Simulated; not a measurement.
As on the Al site in wurtzite AlN: one set of geometries, relaxed with PBE, evaluated (PAW, plane waves to 420 eV, 500 eV under r2SCAN) with PBE, r2SCAN.

Details: 96-site cell; 2×2×2 shifted k-points; start: the Al site; charged states image-corrected; corrections reach 1.1 eV, so highly charged states may be off by several tenths; flagged in the runs: a host whose relaxation on this sampling wasn't shown to rest, a strain field that reaches the edge of the cell.

| quantity | PBE | r2SCAN |
|---|---|---|
| host gap (eV) | 4.03 | ___ |
| ε(+2/+1) above the VBM (eV), not thermodynamic with PBE | 2.29 | ___ |
| ε(+1/0) above the VBM (eV), not thermodynamic with PBE | 2.21 | ___ |
| ε(0/−1) above the VBM (eV) | 3.52 | ___ |
| largest moment on one atom at charge +1 (μB) | 0.15 | ___ |
| neutral formation energy against fcc Al, rhombohedral As (eV) | 6.12 | ___ |
| largest moment on one atom at charge −1 (μB) | 0.16 | ___ |

### Question
Given the lower rungs, what does r2SCAN give?

### Answer

- host gap (eV), r2SCAN: 4.67
- ε(+2/+1) above the VBM (eV), not thermodynamic with PBE, r2SCAN: 2.69
- ε(+1/0) above the VBM (eV), not thermodynamic with PBE, r2SCAN: 2.62
- ε(0/−1) above the VBM (eV), r2SCAN: 3.60
- largest moment on one atom at charge +1 (μB), r2SCAN: 0.17
- neutral formation energy against fcc Al, rhombohedral As (eV), r2SCAN: 6.77
- largest moment on one atom at charge −1 (μB), r2SCAN: 0.18

The program is a code for electronic structure.
